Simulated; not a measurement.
Start from Be in the hcp (Mg type) structure (space group P6_3/mmc, No. 194; relaxed with 0.1 eV smearing).

```
CELL_PARAMETERS angstrom
      2.26274     0.00000     0.00000
     -1.13137     1.95959     0.00000
      0.00000     0.00000     3.56641
ATOMIC_POSITIONS crystal
  Be 0.66667 0.33333 0.75000
  Be 0.33333 0.66667 0.25000
```

Cartesian axes are those of the cell as printed.

All numbers come from PBE (plane waves to 420 eV, PAW, spin-orbit coupling left out).

Before the change:

The pressure is 0.0 GPa.

Perturbation: the cell is compressed by 1.00 % along x with no lateral relaxation, atoms relaxed at fixed cell.

Question: What does the calculation give for the pressure after the change?

Answer: The pressure (mean of the normal stresses, compression positive) goes from zero to 1.2 GPa.

Question: What happens to the energy relative to the base?

Answer: The energy increases by 0.8 meV/atom.

The cells carry an imposed strain or load. Stability against distortions was not tested.

The program is an electronic-structure code.
